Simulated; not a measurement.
F on the 1x1 (100) surface of rock-salt TiC (cut with top plane C + Ti), one in a 2x2 cell, started at the site 'top Ti'

Level of theory: PBE (plane waves to 420 eV, PAW).

Set-up: 33 atoms, 6.6 Å thick at the start under the adsorbate (thin: gaps and levels are the slab's own); mesh 5x5x1; 0.1 eV smearing; dipole correction on; 16 atoms held, the rest relaxed; symmetry of the start imposed; no spin, no spin-orbit, no U, no dispersion correction. At the end it is bonded to Ti. In PBE it is, or lies within 0.03 eV of, the lowest of the starts that converged.

- adsorption energy against ½ F2(g): -2.83 eV
- work function of the top face: 6.13 eV
- change of the work function: 1.68 eV
- change of the step from the bottom to the top vacuum level, against the clean slab: 1.61 eV
- energy released by relaxation: 1.10 eV
- height of the binding atom over the mean of the host atoms within 0.3 Å of the top one: 1.987 Å
- nearest host atoms of the binding atom: Ti at 1.81 Å, C at 2.99 Å, C at 2.99 Å
- largest move of a host atom: 0.32 Å
- cost: about 6 core-minutes (a rough figure)

A negative adsorption energy means that the adsorbate is more stable on the surface than in its reference.
